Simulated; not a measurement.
## CoO: magnetic orders

The parent structure is CoO in the zinc blende structure (space group F-43m, No. 216; ferromagnetic; a cell from a computed database, its experimental status unchecked).

```yaml
crystal:
  lattice:
    - [0.00000, 2.28358, 2.28358]
    - [2.28358, 0.00000, 2.28358]
    - [2.28358, 2.28358, 0.00000]
  atoms:
    - { symbol: Co, position: [0.50000, 0.50000, 0.50000] }
    - { symbol: O, position: [0.75000, 0.75000, 0.75000] }
```

Each order is relaxed in cell and atoms; arrows give the starting signs on the magnetic atoms.

Level of theory: plane-wave PAW DFT at the PBEsol+U (U_eff on d states: Co 3.32 eV) level (unnamed code 420 eV), no SOC.

Notes on the quantities. energy relative to the base: σ→0; to 0.01 eV only: unlike meshes or grids.

```csv
change,band gap,energy relative to the base,volume per atom
base,0.26 eV,0.00 eV/atom,11.91 Å³
non-magnetic,zero,+0.83 eV/atom,9.92 Å³
"↑↓ start, q = (0, 1/2, 1/2), 4 atoms",0.84 eV,-60 meV/atom,11.62 Å³
"↑↓ start, q = (0, 0, 1/2), 4 atoms",0.82 eV,-53 meV/atom,11.64 Å³
```

The magnetic state is the one reached from the starting moments; the real material's order can differ, and small cells can't hold many antiferromagnetic ones. No phonon test of stability was made. The base started in R3m and relaxed to F-43m at this level. Where the two band edges lie in opposite spin channels, the gap is a spin-flip gap. Spin-polarised in the final run: base, ↑↓ start, q = (0, 1/2, 1/2), 4 atoms and ↑↓ start, q = (0, 0, 1/2), 4 atoms; the other runs are not. The U values are a database's picks, fitted on other projectors than the ortho-atomic ones used here. The zero or small gap of CoO can change with the level of theory.
